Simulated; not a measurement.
## Input and output of a self-consistent single point for HgO (P3_221, 6 atoms in the cell) (unnamed code)

Method of the run: HSE06, default PAW files made with PBE (plane waves; the unnamed code).

The input file:

Unnamed-code input:
```yaml
# HgO
crystal:
  lattice:
    - [3.673488, 0.000000, 0.000000]
    - [-1.836744, 3.181334, 0.000000]
    - [0.000000, 0.000000, 8.723719]
  atoms:
    - { symbol: Hg, position: [0.765330, 0.765330, 0.000000] }
    - { symbol: Hg, position: [0.234670, 0.000000, 0.666667] }
    - { symbol: Hg, position: [0.000000, 0.234670, 0.333333] }
    - { symbol: O, position: [0.444920, 0.444920, 0.500000] }
    - { symbol: O, position: [0.555080, 0.000000, 0.166667] }
    - { symbol: O, position: [0.000000, 0.555080, 0.833333] }
basis:
  ecutwfc: 420.0
kpoints:
  mp_grid:
    grid: [5, 5, 2]
hamiltonian:
  xc: hse06
  pseudopotentials:
    kind: paw
scf:
  occupations:
    method: fixed
output:
  forces: true
  eigenvalues: true
  stress: true
```

The program printed (abridged):

```
WARN the atoms were moved onto the symmetric positions of the space group found under crystal.symmetry.tolerance 1.0e-5 (fractional …
WARN output.stress: scf.convergence.dr2_threshold = 1e-7 eV (the SCF's general default) is looser than the 6e-10 eV advised for a printed stress (1e-10 eV for …
WARN output.stress: scf.exx.energy_threshold = 1e-6 eV is looser than the 6e-8 eV advised for a stress under a hybrid functional (1e-8 eV for each atom of the …
WARN dft: RAYON_NUM_THREADS=1 ignored (pool sized by the plan → 1); use --threads N
Pseudopotentials: kind: paw
Pseudopotential: Hg, paw, valence charge 20
Pseudopotential: O, paw, valence charge 6
davidson cushion auto → on  (no smearing: the cushion is to keep the highest requested band from converging to the state above it …
Crystal: 6 atoms, lattice volume = 101.951 Å³
Basis set: ecut = 420 eV, 1997 PW (Γ), exchange–correlation on 50×50×120 points (8 copies of the dense FFT grid, shifted against one another)
Bands: 47, of which v1, the nominal top of the filled ones, is band 39 counted from 1 (38 counted from 0)
Symmetry: 6 space group operations
Space group: P3221 (ITA 154), of the structure as read, at distance tolerance 4.7e-5 Å
k-points: 10 of 50 (time reversal used)
PAW frozen core: Hg, regenerated for the run's functional, and the local potential with it
PAW frozen core: O, regenerated for the run's functional, and the local potential with it
Initial density: superposition of atomic densities (neutral atoms: chi_scale 0, normalization atom), corrected by the library's trained network
Initial wavefunctions: pseudopotential atomic-orbital guess
Eigensolver: davidson
Functional: x = pbe(κ = 0.804, μ = 0.2195149727645171), c = pbe(β = 0.06672455060314922), warm-up for x = pbe(κ = 0.804, μ = 0.2195149727645171) + 0.25 (exact − pbe) at short range (hse, ω = 0.20786987370883472 Å⁻¹), c = pbe(β = [...]
   [... inner SCF lines left out ...]
SCF 1 stopped early in 4 iterations: F = -43137.045844 eV  dr2 = 1.05e-4
Functional: x = pbe(κ = 0.804, μ = 0.2195149727645171) + 0.25 (exact − pbe) at short range (hse, ω = 0.20786987370883472 Å⁻¹), c = pbe(β = 0.06672455060314922); HSE06 as pw.x's `hse` composes it (authors' and Libxc's form: `xc: wpbeh`)
Exchange kernel: α = 0.2500, screened, ω = 0.2079 Å⁻¹, Wigner–Seitz truncation, v(0) = 1041.3901 eV·Å³, q-mesh 5×5×2, nearest image of the exchange supercell L = 17.45 Å, pair-density grid 18×18×45, without the augmentation charges, whose exchange [...]
SCF 2 stopped early in 7 iterations: F = -43145.714437 eV  dr2 = 4.75e-6
hybrid outer 1: dexx = +4.187e-2 eV, tail = 1.17e-4 eV
Exchange kernel: α = 0.2500, screened, ω = 0.2079 Å⁻¹, Wigner–Seitz truncation, v(0) = 1041.3901 eV·Å³, q-mesh 5×5×2, nearest image of the exchange supercell L = 17.45 Å, pair-density grid 18×18×45, without the augmentation charges, whose exchange [...]
SCF 3 converged in 5 iterations: F = -43145.714429 eV  dr2 = 1.50e-9
hybrid outer 2: dexx = +1.745e-6 eV, tail = 5.99e-8 eV, Δε = 1.68e-3 eV (about 4.05e-5 eV left of the loop's levels), ΔF = 8.73e-3 eV/Å (tail 1.00e-3)
Exchange kernel: α = 0.2500, screened, ω = 0.2079 Å⁻¹, Wigner–Seitz truncation, v(0) = 1041.3901 eV·Å³, q-mesh 5×5×2, nearest image of the exchange supercell L = 17.45 Å, pair-density grid 18×18×45, without the augmentation charges, whose exchange [...]
SCF 4 converged in 2 iterations: F = -43145.714429 eV  dr2 = 3.96e-10
hybrid outer 3: dexx = +1.433e-9 eV, tail = 9.40e-10 eV, Δε = 2.24e-4 eV (about 3.31e-5 eV left of the loop's levels), ΔF = 9.94e-5 eV/Å (tail 1.28e-4)
hybrid SCF converged: 3 outer / 14 inner (+4 warm-up), last move |dexx| = 1.43e-9 eV, tail = 9.40e-10 eV
Stability not checked (fock_operator)
Free energy (F): -43145.714429 eV
Frozen-core exchange: fock
Harris-Foulkes:  -43145.714429 eV  (|F-HF|=1.46e-11)
Internal energy: -43145.714429 eV  (E = F + TS)
E sigma→0 (E₀):  -43145.714429 eV
Fermi energy:    8.824104 eV
--- Per-component energies (eV) ---
  E_band       = -1510.535203
  E_kinetic    = 2331.187299
  E_local      = -9281.520348  (includes V_loc(G=0)·N_el)
  E_nonlocal   = 368.729958
  E_hartree    = 3882.552890
  E_xc         = -701.670092
  E_vxc        = -843.098083  (∫ρ·V_xc dr)
  E_exx        = -289.879476  (= α·E_x^exact, valence–valence)
  E_paw        = -30202.070571  (= ΣΔE_a)
  E_vpaw       = -1271.192056  (= ΣTr[D̂ρ^β])
  E_aug_tail   = 0.010244  (compensation charges beyond the density's cutoff)
  E_ewald      = -9247.478074
  E_core_change = -5.576259  (= ΣΔE_core)
  E_smearing   = -0.000000  (= −TS)
  E_closure    = 0.000000  (closes the sum)
  Σ components = -43145.714429   (vs F -43145.714429, Δ=0.00e0)
--- Forces (eV/Å), atoms counted from 1 ---
  atom   1  Hg     0.02079045     0.03601012    -0.00000000
  atom   2  Hg    -0.04158091     0.00000000    -0.00000000
  atom   3  Hg     0.02079045    -0.03601012     0.00000000
  atom   4  O     -0.11512710    -0.19940599     0.00000000
  atom   5  O      0.23025421    -0.00000000    -0.00000000
  atom   6  O     -0.11512710     0.19940599    -0.00000000
  max |Σ_I F_I| component: 5.55e-17 eV/Å
--- Stress (GPa, compression-positive) ---
        0.078449      -0.000000       0.000000
       -0.000000       0.078449       0.000000
        0.000000       0.000000      -0.503717
  P = ⅓ Tr σ = -0.1156 GPa (-1.156 kbar)
  The stress holds the Pulay correction. Without it, at fixed plane waves, as pw.x and ABINIT print it: P = -0.4679 GPa
--- Band table (eV; the first three rows and the last of 10) ---
  k-point 0: bands = ["-108.7034", "-108.7031", "-108.7031", "-56.0184", "-56.0184", "-56.0064", "-55.8750", "-55.8732", "-55.8732", "-55.8340", "-55.8340", "-55.8314", "-10.3785", "-9.6658", "-9.6658", "1.4082", "1.4082", "1.8845", "1.9632", [...]
  k-point 1: bands = ["-108.7033", "-108.7033", "-108.7030", "-56.0225", "-56.0104", "-56.0104", "-55.8744", "-55.8744", "-55.8726", "-55.8349", "-55.8323", "-55.8323", "-10.1561", "-10.1561", "-9.3917", "0.8083", "1.7194", "1.7194", "2.3575", [...]
  k-point 2: bands = ["-108.7034", "-108.7031", "-108.7031", "-56.0188", "-56.0186", "-56.0067", "-55.8759", "-55.8745", "-55.8738", "-55.8347", "-55.8343", "-55.8320", "-10.2856", "-9.6567", "-9.6316", "1.3637", "1.4118", "1.9305", "2.0735", [...]
  k-point 9: bands = ["-108.7032", "-108.7032", "-108.7030", "-56.0232", "-56.0115", "-56.0112", "-55.8777", "-55.8772", "-55.8755", "-55.8361", "-55.8342", "-55.8340", "-9.9489", "-9.9155", "-9.4137", "1.0066", "1.7358", "1.8163", "2.4029", [...]
```

The run converged, with 18 iterations in all over 4 SCF loops.

The starting cell comes from a database of computed structures (which also holds hypothetical and non-ambient phases and stackings), without a prior relaxation at this level. Its lattice was rescaled by a random factor within 2.5 % of one. Spin-orbit coupling is off. The unnamed code's pressure includes its estimate of the finite-basis (Pulay) stress.

Cost on one core of a shared machine: roughly 2 min.
